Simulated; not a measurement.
Smallest direct gap on the k points sampled of NaNbO3 (Pm-3m, No. 221, 5 atoms in the cell; start mp-3136; high-temperature phase) at several levels of theory

No measured value is used here.

Problem. Put these levels in order of the smallest direct gap on the k points sampled that they give for NaNbO3 (Pm-3m, No. 221, 5 atoms in the cell; start mp-3136; high-temperature phase), smallest first: HSE06, dielectric-dependent PBEsol hybrid, r²SCAN0.

Solution. dielectric-dependent PBEsol hybrid (3.73 eV), HSE06 (3.83 eV), r²SCAN0 (4.89 eV)

At these levels the smallest gap is indirect and lower: HSE06 2.99, dielectric-dependent PBEsol hybrid 2.93, r²SCAN0 4.05 eV. Computed values are for a static lattice. Spin–orbit coupling is included only where a level's name says +SOC; with heavier elements it mostly lowers gaps and can invert bands.  Values are at the PBEsol cell. Cutoffs differ between the levels. The program's density-functional and Hartree–Fock values are scalar-relativistic unless marked +SOC, with PAW data made under PBE.

A start named mp-… is a Materials Project structure, which need not be a measured phase.
